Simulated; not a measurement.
# (CsSnBr3)1/(CsCaBr3)8 cubic perovskite (001) superlattice on CsSnBr3 (CsSnBr3 and CsCaBr3 held in this type, which need not be the stable form; untilted and non-polar, as the cell's symmetry holds it, where a distortion can lie lower)

A (001) superlattice of 1 unit cells of CsSnBr3 and 8 of CsCaBr3 (both in the cubic perovskite type), in-plane lattice that of CsSnBr3; the cell holds Cs9Br27Sn1Ca8 (CsSnBr3 and CsCaBr3 held in this type, which need not be the stable form; untilted and non-polar, as the cell's symmetry holds it, where a distortion can lie lower).

Method: PBE (plane waves to 420 eV, PAW). Spin–orbit coupling is left out. Its k-point mesh 5×5×1, Fermi–Dirac width 0.01 eV.

- period = 51.69 Å
- in-plane lattice vector = 5.890 Å
- strain of bulk CsCaBr3 held on this lattice, in plane and along the normal = +2.08 %, then -0.89 %
- PBE gap of the superlattice over the mesh and listed points off it = 1.44 eV

```yaml
crystal:
  lattice:
    - [5.89000, 0.00000, 0.00000]
    - [0.00000, 5.89000, 0.00000]
    - [0.00000, 0.00000, 51.69294]
  atoms:
    - { symbol: Cs, position: [0.00000, 0.00000, 0.00008] }
    - { symbol: Br, position: [0.50000, 0.50000, 0.99997] }
    - { symbol: Sn, position: [0.50000, 0.50000, 0.05732] }
    - { symbol: Br, position: [0.50000, 0.00000, 0.05732] }
    - { symbol: Br, position: [0.00000, 0.50000, 0.05732] }
    - { symbol: Cs, position: [0.00000, 0.00000, 0.11456] }
    - { symbol: Br, position: [0.50000, 0.50000, 0.11467] }
    - { symbol: Ca, position: [0.50000, 0.50000, 0.17011] }
    - { symbol: Br, position: [0.50000, 0.00000, 0.17002] }
    - { symbol: Br, position: [0.00000, 0.50000, 0.17002] }
    - { symbol: Cs, position: [0.00000, 0.00000, 0.22540] }
    - { symbol: Br, position: [0.50000, 0.50000, 0.22541] }
    - { symbol: Ca, position: [0.50000, 0.50000, 0.28075] }
    - { symbol: Br, position: [0.50000, 0.00000, 0.28074] }
    - { symbol: Br, position: [0.00000, 0.50000, 0.28074] }
    - { symbol: Cs, position: [0.00000, 0.00000, 0.33605] }
    - { symbol: Br, position: [0.50000, 0.50000, 0.33606] }
    - { symbol: Ca, position: [0.50000, 0.50000, 0.39138] }
    - { symbol: Br, position: [0.50000, 0.00000, 0.39137] }
    - { symbol: Br, position: [0.00000, 0.50000, 0.39137] }
    - { symbol: Cs, position: [0.00000, 0.00000, 0.44669] }
    - { symbol: Br, position: [0.50000, 0.50000, 0.44669] }
    - { symbol: Ca, position: [0.50000, 0.50000, 0.50201] }
    - { symbol: Br, position: [0.50000, 0.00000, 0.50200] }
    - { symbol: Br, position: [0.00000, 0.50000, 0.50200] }
    - { symbol: Cs, position: [0.00000, 0.00000, 0.55732] }
    - { symbol: Br, position: [0.50000, 0.50000, 0.55732] }
    - { symbol: Ca, position: [0.50000, 0.50000, 0.61263] }
    - { symbol: Br, position: [0.50000, 0.00000, 0.61264] }
    - { symbol: Br, position: [0.00000, 0.50000, 0.61264] }
    - { symbol: Cs, position: [0.00000, 0.00000, 0.66795] }
    - { symbol: Br, position: [0.50000, 0.50000, 0.66795] }
    - { symbol: Ca, position: [0.50000, 0.50000, 0.72326] }
    - { symbol: Br, position: [0.50000, 0.00000, 0.72327] }
    - { symbol: Br, position: [0.00000, 0.50000, 0.72327] }
    - { symbol: Cs, position: [0.00000, 0.00000, 0.77859] }
    - { symbol: Br, position: [0.50000, 0.50000, 0.77858] }
    - { symbol: Ca, position: [0.50000, 0.50000, 0.83389] }
    - { symbol: Br, position: [0.50000, 0.00000, 0.83390] }
    - { symbol: Br, position: [0.00000, 0.50000, 0.83390] }
    - { symbol: Cs, position: [0.00000, 0.00000, 0.88924] }
    - { symbol: Br, position: [0.50000, 0.50000, 0.88923] }
    - { symbol: Ca, position: [0.50000, 0.50000, 0.94453] }
    - { symbol: Br, position: [0.50000, 0.00000, 0.94463] }
    - { symbol: Br, position: [0.00000, 0.50000, 0.94463] }
```
